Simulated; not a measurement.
**Predicting a run: wurtzite CdS (P6_3mc), hydrostatic pressure (both signs)**

Cell and atoms relaxed with PBEsol to each stress σ (compression positive); gaps by r2SCAN with spin-orbit coupling, rigid bands (plane waves, PAW). Unloaded cell: a = b = 4.1238 Å, c = 6.7100 Å, α = β = 90.00°, γ = 120.00°.

```json
[
 {"σ (GPa)": "0", "ln(V/V₀) (%)": "0", "gap (eV)": "1.688"},
 {"σ (GPa)": "-2.40", "ln(V/V₀) (%)": "4.34", "gap (eV)": "1.580"},
 {"σ (GPa)": "-1.60", "ln(V/V₀) (%)": "2.78", "gap (eV)": "1.619"},
 {"σ (GPa)": "0.80", "ln(V/V₀) (%)": "-1.27", "gap (eV)": "1.717"},
 {"σ (GPa)": "1.60", "ln(V/V₀) (%)": "-2.46", "gap (eV)": "1.745"},
 {"σ (GPa)": "3.20", "ln(V/V₀) (%)": "-4.70", "gap (eV)": "1.798"},
 {"σ (GPa)": "4.80", "ln(V/V₀) (%)": "-6.73", "gap (eV)": "1.844"}
]
```

**Question.** Fit E_g = 1.688 eV + aσ + bσ² and ε = cσ + dσ² to the loaded rows by least squares.

**Answer.** a = 0.0403 eV/GPa, b = -0.00169 eV/GPa²; c = -1.66 %/GPa, d = 0.0550 %/GPa².

**Question.** One run was withheld, at σ = -0.80 GPa. Predict its gap and its ln(V/V₀), then set them beside the run.

**Answer.** E_g = 1.688 + (0.0403)(-0.80) + (-0.00169)(-0.80)² = 1.655 eV and ε = (-1.66)(-0.80) + (0.0550)(-0.80)² = 1.36 %. The run gave 1.653 eV and 1.35 %, misses of 0.002 eV and 0.01 percentage points.

Gaps are resolved to about 0.01 eV; third decimals are kept for the arithmetic. Every relaxation keeps the wurtzite phase (space group P6_3mc under this load), so a transition, a distortion that breaks the symmetry or fracture can't show.
